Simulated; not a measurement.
Consider BeSe in the zinc blende structure (space group F-43m, No. 216; a = 5.178 Å). Axes: x, y, z lie along the cube axes.

Calculations: PBE (PAW; 420 eV plane waves; no spin-orbit coupling).

Before the change:

```
Item                            Result
-----------------------------  -------
Shortest interatomic distance  2.242 Å
Smallest direct gap            4.22 eV
```

Perturbation: biaxial strain −0.50 %, plane normal [001], relaxed out of plane (Cartesian); in-plane vectors clamped, the third vector and the atoms free.

How does this affect the shortest interatomic distance?

The shortest interatomic distance falls by 0.005 Å (2.242 Å → 2.237 Å).

Estimate the effect on the in-plane stress.

The mean in-plane stress (compression positive) comes out as +0.7 GPa.

Predict the new smallest direct gap.

The smallest direct gap increases by 0.03 eV, from 4.22 eV to 4.25 eV.

Whether these cells are dynamically stable was not tested.
